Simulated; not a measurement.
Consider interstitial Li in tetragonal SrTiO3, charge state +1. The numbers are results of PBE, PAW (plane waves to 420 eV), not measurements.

Settings: 80 host sites, the relaxed PBE lattice, one k-point at (0.250, 0.250, 0.250), smearing 0.01 eV, spin-restricted, no image-charge correction. Energies are static. The charge state is imposed; whether it is stable for some Fermi level was not computed. Sites that were not tried may lie lower.

Barriers: single points on a 2×2×2 k-point mesh shifted by half a step at the bands' geometries.

The step: a concerted move, in which Li travels most. Atoms about the jump, Cartesian Å from the middle of the jump, before and after:

```
atom     x0     y0     z0     x1     y1     z1
----  -----  -----  -----  -----  -----  -----
Li1   -1.41  -0.01   0.02   1.41   0.01  -0.02
O2    -0.03   1.32   0.02   0.05   1.35  -0.01
O3     1.30  -0.15   1.99   1.23  -0.17   1.87
O4    -1.51   0.09   1.92  -1.52   0.07   1.97
O5    -1.24  -0.18  -1.87  -1.29  -0.15  -1.96
O6     1.52   0.06  -1.96   1.50   0.10  -1.93
Sr7    0.32  -1.64  -0.02  -0.28  -1.66   0.02
Ti8    0.00   1.45   1.93   0.07   1.44   2.02
Ti9   -0.02   1.45  -2.02   0.06   1.46  -1.93
Sr10   2.76   1.42  -0.03   3.11   1.71   0.07
Sr11  -3.07   1.72  -0.07  -2.71   1.42   0.04
O12    2.83  -1.41   0.01   2.72  -1.38  -0.01
O13   -2.74  -1.38   0.02  -2.82  -1.41   0.00
O14    1.47   2.64   1.98   1.53   2.63   1.99
O15   -1.30   2.86   1.99  -1.26   2.84   1.94
```

Problem. Predict the transition state.

Solution. 
| atom | x | y | z |
|---|---|---|---|
| Li1 | 0.03 | 0.25 | 0.07 |
| O2 | 0.01 | 1.91 | -0.07 |
| O3 | 1.31 | -0.03 | 1.58 |
| O4 | -1.35 | -0.01 | 1.60 |
| O5 | -1.34 | -0.04 | -1.59 |
| O6 | 1.33 | -0.02 | -1.64 |
| Sr7 | 0.03 | -1.92 | -0.01 |
| Ti8 | 0.02 | 1.52 | 2.13 |
| Ti9 | 0.02 | 1.57 | -1.98 |
| Sr10 | 2.82 | 1.46 | 0.04 |
| Sr11 | -2.78 | 1.46 | 0.00 |
| O12 | 2.87 | -1.62 | -0.03 |
| O13 | -2.93 | -1.60 | 0.03 |
| O14 | 1.41 | 2.73 | 2.22 |
| O15 | -1.40 | 2.75 | 2.18 |
It lies 0.69 eV above the start and 0.69 eV above the end. The saddle point's order was not checked.
